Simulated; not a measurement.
Base system: SnSe2 in the CdI2 type structure (space group P-3m1, No. 164; a = 3.840 Å, c = 6.007 Å; layered, stacked along the Cartesian z axis). Axes: x lies along a and z along c of the hexagonal cell.

All numbers come from plane-wave PAW DFT at the PBE-D3(BJ) level (unnamed code 420 eV), no spin-orbit coupling.

Strains are applied to the cell and any free atomic positions relax; under biaxial strain the out-of-plane vector relaxes too. The two runs' cells are oriented differently about z, so k = (0, 0.400, 1/3) in the base and (0, 0.400, -1/3) after the change are equivalent points. The conduction-band minimum was located only to the nearest point of a 10 × 10 × 6 k-mesh, so a shift smaller than the mesh spacing would not show.

One change was made to it. Results:

```csv
quantity,base,after
gap character,"indirect, K–Γ (79 % along) → k = (0, 0.400, 1/3) in the run's primitive reciprocal basis","indirect, K–Γ (79 % along) → k = (0, 0.400, -1/3) in the run's primitive reciprocal basis"
band gap,0.36 eV,0.21 eV
smallest direct gap,0.82 eV,0.45 eV
```

### Question
What was done to the base?
A) biaxial strain −0.50 %, plane normal [001], relaxed out of plane
B) biaxial strain −3.00 %, plane normal [001], relaxed out of plane
C) biaxial strain +1.50 %, plane normal [001], relaxed out of plane
D) biaxial strain −1.00 %, plane normal [001], relaxed out of plane
E) biaxial strain +2.00 %, plane normal [001], relaxed out of plane

### Answer
C, biaxial strain +1.50 %, plane normal [001], relaxed out of plane. For comparison, the band gap in the other runs: biaxial strain −1.00 %, plane normal [001], relaxed out of plane gives 0.45 eV; biaxial strain −0.50 %, plane normal [001], relaxed out of plane gives 0.41 eV; biaxial strain −3.00 %, plane normal [001], relaxed out of plane gives 0.43 eV; biaxial strain +2.00 %, plane normal [001], relaxed out of plane gives 0.16 eV.

No phonon test of stability was made. A zero or small gap of SnSe2 under biaxial strain +1.50 %, plane normal [001], relaxed out of plane and SnSe2 under biaxial strain +2.00 %, plane normal [001], relaxed out of plane can be the functional's error rather than a property of the material.
